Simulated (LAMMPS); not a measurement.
Segregation of Cu to boundaries in Al (fcc) at 0 K.

Computed with classical force field (static), pair style eam/alloy, file AlCu.eam.alloy; code LAMMPS. Sites that bind Cu only weakly are not counted as binding sites.

```
boundary                         strongest binding  binding sites  boundary energy
-------------------------------  -----------------  -------------  ---------------
Σ11 symmetric tilt [1-10] (332)           -0.02 eV            0 %       0.331 J/m²
Σ17 symmetric tilt [001] (410)            -0.05 eV            4 %       0.444 J/m²
Σ17 symmetric tilt [1-10] (223)           -0.12 eV           27 %       0.286 J/m²
Σ21 symmetric tilt [111] (4-51)           -0.02 eV            0 %       0.370 J/m²
Σ27 symmetric tilt [1-10] (552)           -0.09 eV           13 %       0.394 J/m²
Σ3 symmetric tilt [1-10] (112)            -0.09 eV           13 %       0.271 J/m²
Σ37 symmetric tilt [001] (610)            -0.14 eV           20 %       0.407 J/m²
Σ39 symmetric tilt [111] (5-72)           -0.06 eV            7 %       0.425 J/m²
symmetric tilt [11-2] (5-12)               0.00 eV            0 %       0.342 J/m²
Σ51 symmetric tilt [1-10] (772)           -0.07 eV           13 %       0.387 J/m²
Σ65 symmetric tilt [001] (810)            -0.14 eV           25 %       0.367 J/m²
symmetric tilt [11-2] (4-21)              -0.05 eV            0 %       0.268 J/m²
Σ89 symmetric tilt [001] (850)            -0.05 eV            3 %       0.405 J/m²
```
